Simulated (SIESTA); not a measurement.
**Short convergence ladders for Cd (P-3m1, 2 atoms in the cell)**

```
Cd
1.0
    1.48553    -2.57301     0.00000
    1.48553     2.57301     0.00000
    0.00000     0.00000     5.60314
Cd
2
Direct
  0.33333   0.66667   0.25892
  0.66667   0.33333   0.75000
```

Base method: GGA PBE, numerical atomic orbitals DZP, PseudoDojo PBE standard norm-conserving potentials (rewritten from UPF to PSML) (SIESTA).

Base settings: XC.functional = GGA; XC.authors = PBE; potentials = PseudoDojo PBE standard; PAO.BasisSize = DZP; PAO.EnergyShift = 0.01 Ry; MeshCutoff = 350 Ry; kgrid.MonkhorstPack = 11 11 5; OccupationFunction = MP; OccupationMPOrder = 0; ElectronicTemperature = 1160.45 K.

**The width of Fermi-Dirac smearing**

In this ladder: kgrid.MonkhorstPack = 18 18 8; OccupationFunction = FD; OccupationMPOrder = default.

Narrow widths need finer meshes than wide ones, so the last steps can hold mesh noise.

Only quantities that move along the ladder and can be compared are tabulated; pressure and forces are left out, as mesh noise rules them at narrow widths.

```tsv
ElectronicTemperature	free energy less the last step's (meV/atom)
11604.5 K	-511.36
5802.26 K	-114.83
3481.36 K	-36.88
2320.9 K	-14.76
1160.45 K	-2.86
580.23 K	0.00
```

Widest ElectronicTemperature that holds the free energy within 5 meV/atom: not settled: the last two steps still differ by 2.9 meV/atom, over half the tolerance, so the ladder does not show it.

**The width of Gaussian smearing**

In this ladder: kgrid.MonkhorstPack = 18 18 8.

Narrow widths need finer meshes than wide ones, so the last steps can hold mesh noise.

Only quantities that move along the ladder and can be compared are tabulated; pressure and forces are left out, as mesh noise rules them at narrow widths.

| ElectronicTemperature | free energy less the last step's (meV/atom) |
|---|---|
| 11604.5 K | -65.89 |
| 5802.26 K | -14.36 |
| 3481.36 K | -5.02 |
| 2320.9 K | -2.21 |
| 1160.45 K | -0.45 |
| 580.23 K | 0.00 |

Widest ElectronicTemperature that holds the free energy within 2 meV/atom of the last step, with all finer ones: 1160.45 K; the step before is off by 2.2 meV/atom.

**The width of Methfessel-Paxton smearing**

In this ladder: kgrid.MonkhorstPack = 18 18 8; OccupationMPOrder = 1.

Narrow widths need finer meshes than wide ones, so the last steps can hold mesh noise.

Only quantities that move along the ladder and can be compared are tabulated; pressure and forces are left out, as mesh noise rules them at narrow widths.

| ElectronicTemperature | free energy less the last step's (meV/atom) |
|---|---|
| 11604.5 K | 6.80 |
| 5802.26 K | 0.99 |
| 3481.36 K | -0.03 |
| 2320.9 K | -0.02 |
| 1160.45 K | -0.04 |
| 580.23 K | 0.00 |

Widest ElectronicTemperature that holds the free energy within 0.5 meV/atom of the last step, with all finer ones: 3481.36 K; the step before is off by 0.99 meV/atom.

On the base run: the starting cell has typed, rounded lattice constants, without a prior relaxation at this level. Its lattice was rescaled by up to half a per cent. One atom was moved a little off its site on purpose. Values carry the incompleteness of an atom-centred basis. In the base run, with a pressure of about -4 GPa the cell is away from its equilibrium volume at this level.

Left out of this page: 6 runs of the series outside the window shown, repeating another row's setting, or not comparable.
